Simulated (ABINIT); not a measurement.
Input and output of a self-consistent single point for Y3PbC (Pm-3m, 5 atoms in the cell) (ABINIT)

Level of theory: PBEsol, norm-conserving pseudopotentials (PseudoDojo nc-sr-04 PBEsol standard) (plane waves; ABINIT).

The input file:

```
# Y3PbC, PseudoDojo nc-sr-04 PBEsol standard
pp_dirpath "./"
pseudos "Y.upf, Pb.upf, C.upf"
acell 4.9095300000 4.9095300000 4.9095300000 Angstrom
rprim
         1.0000000000    0.0000000000    0.0000000000
         0.0000000000    1.0000000000    0.0000000000
         0.0000000000    0.0000000000    1.0000000000
natom 5
ntypat 3
znucl 39 82 6
typat 1 1 1 2 3
xred
         0.5000000000    0.0000000000    0.5000000000
         0.0000000000    0.5000000000    0.5000000000
         0.5000000000    0.5000000000    0.0000000000
         0.0000000000    0.0000000000    0.0000000000
         0.5000000000    0.5000000000    0.5000000000
ecut 41 Ha
occopt 7
tsmear 0.05 eV
nband 34
kptopt 1
ngkpt 4 4 4
nshiftk 1
shiftk 0 0 0
nstep 100
tolvrs 1.0e-11
prtwf 0
prtden 0
enunit 2
```

Output (repeated stretches shortened):

```
 Symmetries : space group Pm -3 m (#221); Bravais cP (primitive cubic)

 -outvars: echo values of preprocessed input variables --------
            acell      9.2776671412E+00  9.2776671412E+00  9.2776671412E+00 Bohr
             ecut      4.10000000E+01 Hartree
           enunit           2
              ixc     -116133
         kptrlatt        4    0    0      0    4    0      0    0    4
          kptrlen      3.71106686E+01
            natom           5
            nband          34
            ngfft          54      54      54
             nkpt          10
            nstep         100
             nsym          48
           ntypat           3
           occopt           7
          spgroup         221
           tolvrs      1.00000000E-11
           tsmear      1.83746627E-03 Hartree
            typat      1  1  1  2  3
             xred      5.0000000000E-01  0.0000000000E+00  5.0000000000E-01
                       0.0000000000E+00  5.0000000000E-01  5.0000000000E-01
                       5.0000000000E-01  5.0000000000E-01  0.0000000000E+00
                       0.0000000000E+00  0.0000000000E+00  0.0000000000E+00
                       5.0000000000E-01  5.0000000000E-01  5.0000000000E-01
            znucl       39.00000   82.00000    6.00000

== DATASET  1 ==================================================================

 Real(R)+Recip(G) space primitive vectors, cartesian coordinates (Bohr,Bohr^-1):
 R(1)=  9.2776671  0.0000000  0.0000000  G(1)=  0.1077857  0.0000000  0.0000000
 R(2)=  0.0000000  9.2776671  0.0000000  G(2)=  0.0000000  0.1077857  0.0000000
 R(3)=  0.0000000  0.0000000  9.2776671  G(3)=  0.0000000  0.0000000  0.1077857
 Unit cell volume ucvol=  7.9857620E+02 bohr^3
 Angles (23,13,12)=  9.00000000E+01  9.00000000E+01  9.00000000E+01 degrees

 getcut: wavevector=  0.0000  0.0000  0.0000  ngfft=  54  54  54
         ecut(hartree)=     41.000   => boxcut(ratio)=   2.01929

12 -116133 2 -1 1746                          pspcod,pspxc,lmax,lloc,mmax
     nproj     2     2     2     0

12 -116133 3 -1 1672                          pspcod,pspxc,lmax,lloc,mmax
     nproj     3     2     2     1

12 -116133 1 -1 1248                          pspcod,pspxc,lmax,lloc,mmax
     nproj     2     2     0     0

   4.92162757E+03                                ecore*ucvol(ha*bohr**3)

_setup2: Arith. and geom. avg. npw (full set) are   10010.922   10010.891

--- !BeginCycle
solver: {iscf: 7, nstep: 100, nline: 4, wfoptalg: 0, }
tolerances: {tolvrs: 1.00E-11, }
...

     iter   Etot(hartree)      deltaE(h)  residm     vres2
 ETOT  1  -197.24251176621    -1.972E+02 4.317E-01 3.578E+03
 ETOT  2  -197.79916130624    -5.566E-01 3.921E-02 2.660E+03
 ETOT  3  -198.23006664099    -4.309E-01 1.042E-02 1.006E+02
 ETOT  4  -198.24323221983    -1.317E-02 7.373E-03 7.766E-01
 ETOT  5  -198.24338571984    -1.535E-04 4.329E-03 1.038E-01
 ETOT  6  -198.24340038274    -1.466E-05 2.144E-03 9.064E-04
   [... 2 lines left out ...]
 ETOT  9  -198.24340065881    -2.323E-09 2.641E-04 3.880E-07
 ETOT 10  -198.24340065895    -1.426E-10 1.393E-04 1.255E-08
 ETOT 11  -198.24340065896    -4.945E-12 1.344E-04 1.528E-10
 ETOT 12  -198.24340065895     9.067E-12 6.923E-05 5.585E-11
 ETOT 13  -198.24340065897    -2.183E-11 6.672E-05 1.226E-12

 At SCF step   13       vres2   =  1.23E-12 < tolvrs=  1.00E-11 =>converged.

 Cartesian components of stress tensor (hartree/bohr^3)
  sigma(1 1)=  8.62604080E-05  sigma(3 2)=  0.00000000E+00
  sigma(2 2)=  8.62604080E-05  sigma(3 1)=  0.00000000E+00
  sigma(3 3)=  8.62604080E-05  sigma(2 1)=  0.00000000E+00

 ----iterations are completed or convergence reached----

 reduced coordinates (array xred) for    5 atoms
       0.500000000000      0.000000000000      0.500000000000
       0.000000000000      0.500000000000      0.500000000000
       0.500000000000      0.500000000000      0.000000000000
       0.000000000000      0.000000000000      0.000000000000
       0.500000000000      0.500000000000      0.500000000000
 cartesian forces (eV/Angstrom) at end:
    1     -0.00000000000000    -0.00000000000000    -0.00000000000000
    2     -0.00000000000000    -0.00000000000000    -0.00000000000000
    3     -0.00000000000000    -0.00000000000000    -0.00000000000000
    4     -0.00000000000000    -0.00000000000000    -0.00000000000000
    5     -0.00000000000000    -0.00000000000000    -0.00000000000000
 frms,max,avg= 0.0000000E+00 0.0000000E+00   0.000E+00  0.000E+00  0.000E+00 e/A
 length scales=  9.277667141186  9.277667141186  9.277667141186 bohr
              =  4.909530000000  4.909530000000  4.909530000000 angstroms
 Fermi (or HOMO) energy (hartree) =   0.31290   Average Vxc (hartree)=  -0.39154
 Eigenvalues (hartree) for nkpt=  10  k points:
 kpt#   1, nband= 34, wtk=  0.01563, kpt=  0.0000  0.0000  0.0000 (reduced coord)
  -1.25311   -1.24928   -1.24928   -0.52950   -0.52950   -0.52950   -0.51917   -0.51917
  -0.51917   -0.50787   -0.50787   -0.50787   -0.30105   -0.30105   -0.30105   -0.30064
  -0.30064   -0.06808   -0.02180    0.26722    0.26722    0.26722    0.26936    0.26936
   0.28861    0.28861    0.28861    0.33106    0.33106    0.33106    0.34611    0.41390
   0.41390    0.41391
      occupation numbers for kpt#   1
   2.00000    2.00000    2.00000    2.00000    2.00000    2.00000    2.00000    2.00000
   2.00000    2.00000    2.00000    2.00000    2.00000    2.00000    2.00000    2.00000
   2.00000    2.00000    2.00000    2.00000    2.00000    2.00000    2.00000    2.00000
   2.00000    2.00000    2.00000    0.00000    0.00000    0.00000    0.00000    0.00000
   0.00000    0.00000
 prteigrs : prtvol=0 or 1, do not print more k-points.

 Fermi (or HOMO) energy (eV) =   8.51457   Average Vxc (eV)= -10.65442
 Eigenvalues (   eV  ) for nkpt=  10  k points:
 kpt#   1, nband= 34, wtk=  0.01563, kpt=  0.0000  0.0000  0.0000 (reduced coord)
 -34.09895  -33.99460  -33.99460  -14.40853  -14.40853  -14.40853  -14.12745  -14.12745
 -14.12745  -13.81981  -13.81981  -13.81981   -8.19191   -8.19191   -8.19191   -8.18092
  -8.18092   -1.85261   -0.59331    7.27137    7.27137    7.27137    7.32979    7.32979
   7.85353    7.85353    7.85353    9.00852    9.00852    9.00852    9.41815   11.26270
  11.26271   11.26302
 prteigrs : prtvol=0 or 1, do not print more k-points.

--- !EnergyTerms
comment             : Components of total free energy in Hartree
kinetic             :  7.30227740655164E+01
hartree             :  3.10987893576169E+01
xc                  : -4.52379564152518E+01
Ewald energy        : -1.45928361822578E+02
psp_core            :  6.16300308914854E+00
local_psp           : -1.19721857667227E+02
non_local_psp       :  2.36038943607556E+00
internal            : -1.98243219956699E+02
'-kT*entropy'       : -1.80702268812330E-04
total_energy        : -1.98243400658968E+02
total_energy_eV     : -5.39447727304296E+03
band_energy         : -1.69212443502801E+01
...

-Cartesian components of stress tensor (GPa)         [Pressure= -2.5379E+00 GPa]
- sigma(1 1)=  2.53786840E+00  sigma(3 2)=  0.00000000E+00
- sigma(2 2)=  2.53786840E+00  sigma(3 1)=  0.00000000E+00
- sigma(3 3)=  2.53786840E+00  sigma(2 1)=  0.00000000E+00

 Calculation completed.
```

The run converged in 13 iterations.

The starting cell comes from a database of computed structures (which also holds hypothetical and non-ambient phases and stackings), without a prior relaxation at this level.

Cost on one core of a shared machine: roughly 3 min.
